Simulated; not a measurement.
# WSi2 under a change: H interstitial (started 1.68 Å from the nearest host atom)

The parent structure is an 18-atom supercell of WSi$_{2}$ (space group I4/mmm, No. 139; a = 3.2026 Å, c = 7.8157 Å) at its relaxed geometry.

Now apply this change: a neutral H interstitial (started 1.68 Å from the nearest host atom), atoms relaxed at fixed cell, starting from a slightly rattled geometry.

Level of theory: plane-wave PAW DFT at the PBEsol level (unnamed code 420 eV), no SOC. Γ-centred 6×6×6 mesh, Fermi–Dirac width 0.05 eV.

The pressure goes from zero to 3.3 GPa and the final site of the added atom amounts to 2 W at 1.85 Å (bent).

Final structure:

```xyz
19
Lattice="-1.6013 4.8039 3.9079 4.8039 -1.6013 3.9079 4.8039 1.6013 -3.9079" Properties=species:S:1:pos:R:3 pbc="T T T"
W     -0.0390    -0.0007     0.0071
W      1.5785     4.8043     3.9152
W      4.7767     4.7990     3.9152
W      1.5719     1.5988     3.9129
W      3.1751     3.1980     0.0145
W      4.7738     1.5977     3.9206
Si     4.7598     1.6026    -1.2732
Si     3.1911    -0.0048     2.6341
Si     6.3726     0.0047     2.6084
Si     6.3961     3.1820     2.6332
Si     3.1723     3.2005     2.6458
Si    -0.0502     3.2070     2.6212
Si     4.7777     1.5916     1.3097
Si     7.9742     1.5993     1.3064
Si     1.5717     1.7371     1.3440
Si     1.5692     4.8105     1.3087
Si     3.1731     3.2006     5.2153
Si     4.7810     4.6567     1.3486
H      1.5702    -0.0063     0.9216
```

The cell is small, so the values are those of an ordered compound at a high defect concentration; dilute-limit values will differ. All final runs are without spin polarisation. The defect cell is not spin-polarised.
